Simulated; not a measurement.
Base system: TiB2 (space group P6/mmm, No. 191; a = 3.017 Å, c = 3.185 Å). Axes: x lies along a and z along c of the hexagonal cell.

Computed with PBEsol (plane waves to 420 eV, PAW, no spin-orbit coupling).

Before the change:

The pressure is 0.0 GPa and the shortest interatomic distance is 1.742 Å.

Perturbation: tensile biaxial strain of 4.37 % in the plane normal to [001], as in epitaxy on a mismatched substrate; the out-of-plane cell vector and the atoms relax.

Task: How does this affect the pressure?

Result: The pressure (mean of the normal stresses, compression positive) goes from zero to -17.3 GPa.

The mesh was chosen for an insulator and is coarse for the gapless case. Without a gap, meshes like the base's 13×13×10 leave anisotropic stresses uncertain by several tenths of a GPa, and small strain energies with them. Whether these cells are dynamically stable was not tested. The final runs are not spin-polarised.

The program is a quantum-chemistry and plane-wave code.
